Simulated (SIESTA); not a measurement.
A self-consistent single point of Li5Mg (C2, 6 atoms in the cell) with SIESTA.

Computed with LDA PW92, numerical atomic orbitals DZP, PseudoDojo LDA standard norm-conserving potentials (rewritten from UPF to PSML) (SIESTA).

```
Li5Mg
1.0
    4.56066    -2.63391     0.00000
    4.56066     2.63391     0.00000
   -3.01374     0.00000     4.97391
Li Mg
5 1
Direct
  0.00317   0.99683   0.00000
  0.33010   0.33314   0.99974
  0.66686   0.66990   0.00026
  0.50039   0.16721   0.50118
  0.83279   0.49961   0.49882
  0.16669   0.83331   0.50000
```

Reference input (self-consistent single point, DFT, GGA PBEsol, numerical atomic orbitals DZP, PseudoDojo PBEsol standard norm-conserving potentials (rewritten from UPF to PSML)): XC.functional = GGA; XC.authors = PBEsol; potentials = PseudoDojo PBEsol standard; PAO.BasisSize = DZP; PAO.EnergyShift = 0.005 Ry; MeshCutoff = 300 Ry; kgrid.MonkhorstPack = 6 6 6; OccupationFunction = FD; ElectronicTemperature = 0.05 eV; PAO.Polarization.NonPerturbative = true; MaxSCFIterations = 150; SCF.Mixer.Method = Broyden. This run's input differs from it in these lines:

```diff
@@ -1,2 +1,2 @@
-# files in the folder: Li.psml Mg.psml (PseudoDojo PBEsol standard)
+# files in the folder: Li.psml Mg.psml (PseudoDojo LDA standard)
 SystemName  Li5Mg
@@ -26,4 +26,4 @@
 
-XC.functional                GGA
-XC.authors                   PBEsol
+XC.functional                LDA
+XC.authors                   PW92
 PAO.BasisSize                DZP
```

The program printed (abridged):

```
        iscf     Eharris(eV)        E_KS(eV)     FreeEng(eV)     dDmax    Ef(eV) dHmax(eV)
   scf:    1    -2560.453747    -2579.638107    -2579.655589  1.906260 -6.418505  7.112625
   scf:    2    -2580.011623    -2579.830221    -2579.847998  0.017436 -6.418465  5.955455
   scf:    3    -2580.304567    -2580.180515    -2580.202634  0.095547 -6.463761  0.493325
   scf:    4    -2580.201474    -2580.191620    -2580.213056  0.004676 -6.462136  0.460710
   scf:    5    -2580.205133    -2580.200515    -2580.220526  0.011883 -6.464205  0.116064
   [... 2 lines left out ...]
   scf:    8    -2580.201392    -2580.201387    -2580.221457  0.000171 -6.466347  0.005920
   scf:    9    -2580.201399    -2580.201394    -2580.221462  0.000235 -6.466785  0.003008
   scf:   10    -2580.201397    -2580.201396    -2580.221463  0.000089 -6.466958  0.000592
   scf:   11    -2580.201394    -2580.201395    -2580.221463  0.000009 -6.466997  0.000541
SCF Convergence by DM+H criterion
max |DM_out - DM_in|         :     0.0000094521
max |H_out - H_in|      (eV) :     0.0005409836
SCF cycle converged after 11 iterations

Using DM_out to compute the final energy and forces

siesta: E_KS(eV) =            -2580.2014

siesta: E_KS - E_eggbox =     -2580.2014

siesta: Atomic forces (eV/Ang):
     1   -0.000000    0.046949    0.000000
     2    0.040537   -0.022348    0.000138
     3   -0.040538   -0.022348   -0.000139
     4   -0.000781   -0.000459    0.002406
     5    0.000781   -0.000459   -0.002406
     6    0.000000    0.000232    0.000000
   Tot   -0.000000    0.001568    0.000000
   Max    0.046949
   Res    0.019007    sqrt( Sum f_i^2 / 3N )
   Max    0.046949    constrained

   [... lines left out ...]
siesta: FreeEng =     -2580.221463
siesta: Cell volume =        119.497004 Ang**3
siesta:          -1.95234974         -1.41384036  kBar
   [... lines left out ...]
               3px
   6  9.725   1.987   0.106   0.355   2.010   2.010   2.010   0.417   0.413
              0.417

mulliken: Qtot =       25.000

Mulliken Atomic Populations:
Atom #   charge [q] valence [e]  Species
     1    -0.070244    3.070244  Li
     2    -0.064691    3.064691  Li
     3    -0.064691    3.064691  Li
     4    -0.037789    3.037789  Li
     5    -0.037789    3.037789  Li
     6     0.275202    9.724798  Mg
 Total    -0.000000
```

The run converged in 11 iterations. Against the reference run the pressure goes from 0.92 to -0.20 GPa and the largest force goes from 0.057 to 0.047 eV/Å.

The starting cell comes from a database of computed structures (which also holds hypothetical and non-ambient phases and stackings), without a prior relaxation at this level. Its lattice was rescaled by a random factor within 2.5 % of one. Values carry the incompleteness of an atom-centred basis.

Cost on one core of a shared machine: roughly 70 s.
